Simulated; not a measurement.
**How the band gap of GeSb4Te7 (P-3m1, No. 164, 12 atoms in the cell; start mp-29641) moves with the method**

No measured value is used here.

```csv
level (code),value (eV),cell (Å³/atom)
LDA,0.03,30.56
PBE+SOC,0.06 (direct),30.56
PBE-D4,0.07,30.53
r²SCAN+SOC,0.00,30.56
r²SCAN-D4,0.43,31.94
r²SCAN+rVV10,0.36,31.71
HSE06+SOC,0.08 (direct),30.56
```

Computed values are for a static lattice. Levels without +SOC have no spin–orbit coupling; where heavier elements are present it shifts gaps, mostly down, and can invert bands. A gap of 0.00 means that the bands overlap, touch or all but touch; how far they overlap is not shown.  The gaps are those on each run's k mesh and can be too large. PBE-D4: a distance lies near a switch of the dispersion term, which can move the cell. PBE-D4, r²SCAN-D4, r²SCAN+rVV10: the relaxation could not lower the start's symmetry, so the cell can be a saddle point above a distorted one. Values are at the PBE-D3(BJ) cell; PBE-D4 at the level's own equilibrium cell; r²SCAN-D4 at the level's own equilibrium cell; r²SCAN+rVV10 at the level's own equilibrium cell. Cutoffs and k meshes differ between the levels. The program's density-functional and Hartree–Fock values are scalar-relativistic unless marked +SOC, with PAW data made under PBE.

A start named mp-… is a Materials Project structure, which need not be a measured phase.

The program is a quantum-chemistry and plane-wave code.
